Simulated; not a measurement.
**Pressure series in SnS**

The parent structure is SnS in the GeS type structure (space group Pnma, No. 62; a = 11.1555 Å, b = 3.9999 Å, c = 4.2608 Å).

Cell and atoms are relaxed at each pressure.

Calculations: Kohn–Sham DFT with the PBE-D3(BJ) functional, run with PAW and 420 eV plane waves, without spin-orbit coupling, earlier PAW set.

Notes on the quantities. enthalpy: H = E + PV relative to the base's energy.

```
variant                 enthalpy  volume per atom  band gap
-----------------  -------------  ---------------  --------
base                           –         23.77 Å³   0.70 eV
pressure −2 GPa    -0.31 eV/atom         28.84 Å³   1.39 eV
pressure −1 GPa    -0.15 eV/atom         24.53 Å³   0.81 eV
pressure 2.1 GPa   +0.30 eV/atom         22.62 Å³   0.45 eV
pressure 4.5 GPa   +0.63 eV/atom         21.66 Å³   0.13 eV
pressure 9 GPa     +1.22 eV/atom         20.32 Å³      zero
pressure 15 GPa    +1.96 eV/atom         19.12 Å³      zero
pressure 22.5 GPa  +2.83 eV/atom         18.05 Å³      zero
pressure 30 GPa    +3.65 eV/atom         17.22 Å³      zero
```

The mesh was chosen for an insulator and is coarse for the gapless case. Load acts through the strain it causes; cell and atoms are relaxed under it. No phonon test of stability was made. No other phases were tried under pressure. The final runs are not spin-polarised. Along this pressure series the structure jumps between pressure 9 GPa and pressure 15 GPa; cells beyond that are another form of it. The program warned that a D3 coordination switch lies within reach, so dispersion energies are less smooth here. The zero or small gap of SnS under pressure 4.5 GPa, SnS under pressure 9 GPa, SnS under pressure 15 GPa and SnS under pressure 22.5 GPa can change with the level of theory.
